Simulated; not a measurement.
Band offsets of CdSe against MgSe

Offsets in eV, CdSe less MgSe, by the potential line-up in superlattices of n layers of MgSe and m of CdSe; lattices are PBE's; HSE06 edges stand on the PBE line-up; where a layer carries a field, the mean of both interfaces. Materials are held in the type named, stable or not.

Levels used, each named beside its values: PBE (plane waves to 420 eV, PAW); HSE06 (plane waves to 420 eV, PAW). Geometries and values that name no level are of the first. No spin–orbit coupling; PBE gaps are too small against experiment. HSE06 ran on meshes of its own (5×5×4, 5×5×3, 5×4×5, 6×6×2); its edges and gaps are taken over the mesh and over extra points off it, mostly where PBE has its edges.

```csv
type and plane,in-plane lattice,n/m,interfaces,ΔEv PBE,ΔEc PBE,ΔEv HSE06,ΔEc HSE06
(1) zinc blende (001),CdSe,6/6,plain,+0.53,–,+0.60,-1.26
(2) zinc blende (001),InP,6/6,plain,+0.79,–,+0.87,-1.30
(3) zinc blende (001),MgSe,6/6,plain,+0.78,–,+0.85,-1.29
(4) zinc blende (110),MgSe,7/7,plain,+0.87,–,+0.94,-1.21
(5) zinc blende (111),CdSe,4/5,plain,+0.49,–,+0.55,-1.12
(6) zinc blende (111),MgSe,4/5,plain,+0.86,–,+0.93,-1.21
```
